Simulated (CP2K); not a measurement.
CP2K 2026.2, DFT, PBE, Gaussian and plane waves, DZVP-MOLOPT bases, GTH-PBE potentials: GeSb4Te7, atoms displaced (from the phase in space group 164, mp-29641) (GeSb4Te7), 12 atoms. Basis and mesh were picked for this test and aren't claimed converged.

| Quantity | Value |
|---|---|
| cell | 4.29, 4.29, 24.64 Å; 90, 90, 120° |
| distance to the nearest atom | 2.94 to 3.15 Å |
| task | scf |
| basis | Ge=DZVP-MOLOPT-SR-GTH-q4 Sb=DZVP-MOLOPT-SR-GTH-q5 Te=DZVP-MOLOPT-SR-GTH-q6 |
| GLOBAL/RUN_TYPE | ENERGY_FORCE |
| GLOBAL/PRINT_LEVEL | LOW |
| QS/METHOD | GPW |
| QS/EPS_DEFAULT | 1e-12 |
| MGRID/CUTOFF | 280 Ry |
| MGRID/REL_CUTOFF | 50 Ry |
| SCF/SCF_GUESS | ATOMIC |
| SCF/EPS_SCF | 1e-06 |
| SCF/MAX_SCF | 150 |
| SCF/DIAGONALIZATION/ALGORITHM | STANDARD |
| SCF/ADDED_MOS | 7 |
| SCF/SMEAR/METHOD | FERMI_DIRAC |
| SCF/SMEAR/ELECTRONIC_TEMPERATURE | [K] 300 |
| KPOINTS/SCHEME | MONKHORST-PACK 4 4 1 |
| KPOINTS/GAMMA_CENTERED | T |
| GLOBAL/PREFERRED_DIAG_LIBRARY | ELPA (default) |
| MGRID/NGRIDS | 4 (default) |
| basis functions | 156 |

Settings of this run: SCF/MIXING/METHOD = BROYDEN_MIXING, SCF/MIXING/ALPHA = 0.02, SCF/MIXING/NBUFFER = 8, SCF/MIXING/NSKIP = 0, SCF/MIXING/BETA = 0.5, SCF/MIXING/NMIXING = 2; 2 ranks.

| step | method | convergence | change of energy (Ha) |
|---|---|---|---|
| 1 | NoMix/Diag. | 0.43325017 | -8.36E+01 |
| 2 | Broy./Diag. | 0.00397659 | 1.45E-01 |
| 3 | Broy./Diag. | 0.10033810 | 1.07E-01 |
| 4 | Broy./Diag. | 0.00308349 | -1.97E-01 |
| 5 | Broy./Diag. | 0.03255084 | 1.83E-01 |
| 6 | Broy./Diag. | 0.00167971 | -7.24E-04 |
| 7 | Broy./Diag. | 0.01609361 | 1.22E-01 |
| 8 | Broy./Diag. | 0.00078161 | 2.17E-02 |
| 9 | Broy./Diag. | 0.00306367 | 7.65E-03 |
| 10 | Broy./Diag. | 0.00036184 | 2.91E-03 |
| 11 | Broy./Diag. | 0.00063684 | 8.66E-04 |
| 12 | Broy./Diag. | 0.00032246 | 7.49E-04 |
| 13 | Broy./Diag. | 0.00008781 | 1.61E-04 |
| 14 | Broy./Diag. | 0.00039582 | -1.99E-04 |
| 15 | Broy./Diag. | 0.00000611 | -1.34E-04 |
| 16 | Broy./Diag. | 0.00012227 | -3.95E-04 |
| 17 | Broy./Diag. | 0.00000781 | -1.39E-04 |
| 18 | Broy./Diag. | 0.00002722 | -9.73E-05 |
| 19 | Broy./Diag. | 0.00003105 | -1.18E-04 |
| 20 | Broy./Diag. | 0.00001018 | -3.50E-05 |
| 21 | Broy./Diag. | 0.00000893 | 6.60E-06 |
| 22 | Broy./Diag. | 0.00000601 | 1.24E-05 |
| 23 | Broy./Diag. | 0.00000847 | 4.70E-06 |
| 24 | Broy./Diag. | 0.00000194 | 3.42E-06 |
| 25 | Broy./Diag. | 0.00000615 | 2.47E-06 |
| 26 | Broy./Diag. | 0.00000067 | 4.05E-06 |

It converged after 26 SCF steps.

Which change of one setting makes this cycle converge in far fewer steps?

Several could match; the one computed here: SCF/MIXING/ALPHA = 0.4 (13 SCF steps) or SCF/MIXING/ALPHA = 0.3 (13 SCF steps) or SCF/MIXING/ALPHA = 0.6 (14 SCF steps), all else kept. The other changes of this size gave: SCF/MIXING/ALPHA = 0.2 (16); SCF/MIXING/ALPHA = 0.1 (21); SCF/MIXING/ALPHA = 0.05 (25). The first change moves the result by: energy under 0.001 meV/atom, forces (largest component) 0.032 meV/Å. Counts are of single runs.
